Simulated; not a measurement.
```
HfZr7C8
1.0
    0.00000     4.70158     4.70158
    4.70158     0.00000     4.70158
    4.70158     4.70158     0.00000
Zr Hf C
7 1 8
Cartesian
  0.00000   0.00000   0.00000
  2.35079   2.35079   0.00000
  2.35079   0.00000   2.35079
  4.70158   2.35079   2.35079
  0.00000   2.35079   2.35079
  2.35079   4.70158   2.35079
  2.35079   2.35079   4.70158
  4.70158   4.70158   4.70158
  2.35079   2.35079   2.35079
  4.70158   4.70158   2.36111
  4.70158   2.36111   4.70158
  7.04204   4.70158   4.70158
  2.36111   4.70158   4.70158
  4.70158   7.04204   4.70158
  4.70158   4.70158   7.04204
  7.05237   7.05237   7.05237
```

The mixing enthalpy is taken against the end members in the rock salt type, relaxed in the same cell and mesh.

Computed with PBE (plane waves to 420 eV, PAW). Scalar-relativistic, without spin–orbit coupling. Its k-point mesh 5×5×5, Fermi–Dirac width 0.05 eV.

Question: Give the composition and order of this alloy cell, and its volume, bond lengths and mixing enthalpy.

Answer: A 16-atom cell of (Zr,Hf)C started in the rock salt structure, site fractions Zr 0.875, Hf 0.125, short-range order -0.14 in the first shell of the mixed sites (0 is random, a negative value favours unlike neighbours), space group Fm-3m at the end, an ordered arrangement that its symmetry holds.
- volume per atom = 12.99 Å³
- C–Zr bonds = 2.352 Å on average, from 2.351 to 2.361 (42)
- C–Hf bonds = 2.340 Å on average, from 2.340 to 2.340 (6)
- mixing enthalpy per site of the mixed sublattice = 2 meV
- departure of the mean lattice parameter from Vegard's line = under 0.15 %, inside the noise of the relaxations
